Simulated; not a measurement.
Start of a relaxation of GaN-ML on GaN-ML (facing Ga atop Ga, which symmetry holds and which is mostly a maximum against sliding; GaN-ML a predicted or substrate-bound sheet, here free):

```xyz
4
Lattice="3.2070 0.0000 0.0000 -1.6035 2.7774 0.0000 0.0000 0.0000 21.3500" Properties=species:S:1:pos:R:3 pbc="T T T"
Ga     0.0000     1.8516     9.0000
N      1.6035     0.9258     9.0000
Ga     0.0000     1.8516    12.3500
N      0.0000     0.0000    12.3500
```

Level of theory: PBE+D3(BJ) (plane waves to 420 eV, PAW). Spin–orbit coupling is left out. Its k-point mesh 12×12×1, Fermi–Dirac width 0.01 eV. A dipole correction is on.

Held fixed: the whole cell; free forces relaxed under 0.012 eV/Å.

Problem. What does it relax into, and how much energy is released?

Solution. The energy falls by 0.010 eV, and the end has space group P-3m1, which the start had and the run cannot lower; the largest move of an atom within the cell is 0.112 Å (N4).

```xyz
4
Lattice="3.2070 0.0000 0.0000 -1.6035 2.7774 0.0000 0.0000 0.0000 21.3500" Properties=species:S:1:pos:R:3 pbc="T T T"
Ga     0.0000     1.8516     8.9016
N      1.6035     0.9258     8.8885
Ga     0.0000     1.8516    12.4484
N      0.0000     0.0000    12.4615
```
